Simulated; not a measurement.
Consider this model of amorphous Si24Ge24.

```xyz
48
Lattice="9.7396 0.2024 0.5001 0.2024 10.2326 -0.0334 0.5001 -0.0334 10.4293" Properties=species:S:1:pos:R:3 pbc="T T T"
Si     7.8839     1.3375    10.4203
Si     1.3773     5.4222     6.3485
Si     4.4422     9.8606     3.5814
Si     9.1288     3.2660    10.8536
Si     4.5603     1.9399     8.7659
Si     6.0052     5.2284     2.0074
Si     6.1732     7.6266     8.4199
Si     2.4115     0.9947     8.9330
Si     3.8908     4.8999     0.9960
Si     0.4601     4.6245     3.2605
Si     5.0721     1.3045     0.3246
Si     1.9853     7.1934    10.0580
Si     5.1166     9.0302     6.8396
Si     8.3289     8.6263     8.4802
Si     7.7331     4.0963     6.5627
Si     1.0723     2.9412     8.7411
Si     6.1024     0.9605     4.3048
Si     3.6188     7.1874     8.2120
Si     1.6427     7.7712     5.6671
Si     8.5668     5.8148     5.1623
Si     4.5001     4.2798     9.0530
Si     6.2757     3.1786     3.3857
Si     8.1259     0.7158     8.1521
Si     2.3322     5.0639     8.4904
Ge     2.2672     3.6729     4.7566
Ge     8.9191     0.4643     1.7152
Ge     8.9795     7.9937     6.2120
Ge     8.0043     5.3616    10.5455
Ge     9.5495     2.5535     7.1910
Ge     4.3925     9.4982     1.1769
Ge     4.9917     7.8452     4.7635
Ge     5.5063     3.4219     5.7314
Ge     1.5370     8.2426     3.0948
Ge     9.8907     1.6092     4.7050
Ge     2.7238     9.3398     7.2460
Ge     8.7849     8.1510     2.5663
Ge     4.9817     7.2597    10.5338
Ge     9.3207     7.5350    10.4287
Ge     1.8012     5.9704     1.7033
Ge     6.6653     5.2564     8.4050
Ge     3.1054     6.1758     4.3252
Ge     4.1029     2.6837     2.0878
Ge     8.7471     3.0688     2.8670
Ge     8.4271     9.9082     4.4727
Ge     5.9742     1.0194     6.9694
Ge     6.9458     6.7789     3.5878
Ge     1.8337     9.7881     0.4536
Ge     2.3385     0.9716     2.9260
```

The numbers are results of PBE, scalar-relativistic without spin-orbit coupling (plane waves to 420 eV, PAW), not measurements.

The cell was made by melting and quenching with the CHGNet potential and then relaxed with DFT. The hot cell started wider than the set density and was brought back towards it in steps. It is the lowest in DFT energy of 4 quenches. It is a model cell: composition and starting density were chosen by hand, and all elements were melted together. No dispersion term was used. A short ab initio anneal came between quench and relaxation. Its density started from a set value of 3.77 and ended at 3.87 g/cm³. The quench (nominally 52 K/ps over its main leg) was far faster than any real one, so the model tends to hold more defects than a real film. Values belong to this one cell and scatter from quench to quench. Volume and shape were free in the relaxation. Stress components on the final sampling reach 0.6 GPa. On a 2×2×2 Γ-centred mesh force components of up to 0.29 eV/Å stay, since the relaxation ran on one k-point at (1/4, 1/4, 1/4).

Bonds are counted up to Si-Si 2.74 Å, Si-Ge 2.80 Å, Ge-Ge 2.85 Å.

### Question
Give the coordination numbers, mean bond lengths and angles.

### Answer

The mean coordination of Si is 4.29 (17 with 4, 7 with 5). The mean coordination of Ge is 3.88 (5 with 3, 17 with 4, 2 with 5) and the mean Si-Si bond comes out as 2.409 Å (spread 0.082 Å, 26 counted). The mean Si-Ge bond comes out as 2.487 Å (spread 0.083 Å, 51 counted) and the mean Ge-Ge bond is 2.613 Å (spread 0.076 Å, 21 counted). The bond angle at Si is mean 106.7°, spread 19.7° and the bond angle at Ge is mean 106.2°, spread 18.9°.

### Question
Which atoms depart from the most common coordination of their element?

### Answer
Si7 has 5 (Si13 2.36 Å, Si14 2.38 Å, Ge40 2.42 Å, Ge37 2.45 Å, Si18 2.60 Å); Si9 has 5 (Si6 2.37 Å, Si21 2.45 Å, Ge39 2.45 Å, Ge42 2.48 Å, Ge37 2.62 Å); Si12 has 5 (Ge38 2.41 Å, Ge39 2.45 Å, Si18 2.46 Å, Si24 2.67 Å, Ge47 2.71 Å); Si18 has 5 (Si12 2.46 Å, Si24 2.50 Å, Ge35 2.52 Å, Si7 2.60 Å, Ge37 2.69 Å; Si13 at 2.74 Å just beyond); Si19 has 5 (Ge27 2.40 Å, Si2 2.46 Å, Ge35 2.47 Å, Ge41 2.55 Å, Ge33 2.62 Å); Si22 has 5 (Si17 2.41 Å, Ge32 2.48 Å, Si6 2.48 Å, Ge43 2.53 Å, Ge42 2.58 Å); Si24 has 5 (Si2 2.37 Å, Si21 2.37 Å, Si16 2.48 Å, Si18 2.50 Å, Si12 2.67 Å); Ge25 has 3 (Si2 2.53 Å, Si10 2.53 Å, Ge41 2.67 Å); Ge26 has 3 (Si1 2.48 Å, Ge47 2.65 Å, Ge36 2.72 Å; Ge43 at 2.85 Å just beyond); Ge32 has 3 (Si15 2.47 Å, Si22 2.48 Å, Ge45 2.74 Å; Si17 at 2.91 Å just beyond); Ge33 has 3 (Si19 2.62 Å, Ge39 2.68 Å, Ge36 2.71 Å; Ge41 at 2.87 Å just beyond); Ge36 has 5 (Ge46 2.51 Å, Ge44 2.62 Å, Ge38 2.63 Å, Ge33 2.71 Å, Ge26 2.72 Å); Ge45 has 5 (Si13 2.46 Å, Si5 2.46 Å, Si23 2.47 Å, Si17 2.67 Å, Ge32 2.74 Å); Ge48 has 3 (Si3 2.43 Å, Ge34 2.57 Å, Ge42 2.60 Å; Ge47 at 2.91 Å just beyond).
